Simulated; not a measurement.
**How the equilibrium volume per atom of BaTiO3 (Amm2, No. 38, 5 atoms in the cell; start mp-5777) moves with the method**

No measured value is used here.

```json
[
 {"level (code)": "LDA", "value (Å³/atom)": "12.27"},
 {"level (code)": "PBEsol", "value (Å³/atom)": "12.69"},
 {"level (code)": "r²SCAN", "value (Å³/atom)": "___"},
 {"level (code)": "r²SCAN-D4", "value (Å³/atom)": "12.91"},
 {"level (code)": "r²SCAN+rVV10", "value (Å³/atom)": "12.83"}
]
```

Q: Complete the blanks.

A: 
- r²SCAN, value (Å³/atom): 13.02

LDA, PBEsol, r²SCAN, r²SCAN-D4, r²SCAN+rVV10: the relaxation could not lower the start's symmetry, so the cell can be a saddle point above a distorted one. The program's density-functional and Hartree–Fock values are scalar-relativistic unless marked +SOC, with PAW data made under PBE.

A start named mp-… is a Materials Project structure, which need not be a measured phase.
